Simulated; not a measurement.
# Energy of TaGe (space group No. 194) less that of TaGe (space group No. 187), by level of theory

Both crystals are hypothetical: TaGe placed in the TiAs structure type (No. 194) and in the WC structure type (No. 187). No measured value is used here.

```tsv
level (code)	value (meV/atom)
PBE	70
PBEsol	89
PBE-D3(BJ)	106
```

Density-functional levels without +SOC have no spin–orbit coupling. Each level is taken at its own relaxed cell. The program's density-functional and Hartree–Fock values are scalar-relativistic unless marked +SOC, with PAW data made under PBE.

The program is an electronic-structure code.
